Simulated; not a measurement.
The reference is a 16-atom supercell of NaCl in the rock salt structure (space group Fm-3m, No. 225; a = 5.696 Å) at its relaxed geometry.

(Cell as relaxed with PBE.)

Levels (PAW): PBE (420 eV, no spin-orbit coupling); r2SCAN (500 eV, scalar-relativistic without spin-orbit coupling).

Each level relaxes its own structure.

Perturbation: a neutral Na on a Cl site (antisite), atoms relaxed at fixed cell, starting from a slightly rattled geometry.

```csv
quantity,PBE,r2SCAN
pressure,1.7 GPa,1.9 GPa
largest displacement of a host atom from its site in the perfect cell,0.62 Å,0.79 Å
shift of the substituted atom off its lattice site,0.79 Å,1.03 Å
```

PBE's pressure lies 0.2 GPa below r2SCAN's; PBE's largest displacement of a host atom from its site in the perfect cell lies 0.165 Å below r2SCAN's; PBE's shift of the substituted atom off its lattice site lies 0.24 Å below r2SCAN's. Neither level is exact; r2SCAN is the comparison here, not a measurement.

Perfect NaCl is non-magnetic; only the defect cell was started with a moment. The cell is small, so the values are those of an ordered compound at a high defect concentration; dilute-limit values will differ. Starting moments died away, wholly or in part, for Na on a Cl site (antisite); another magnetic solution may exist.
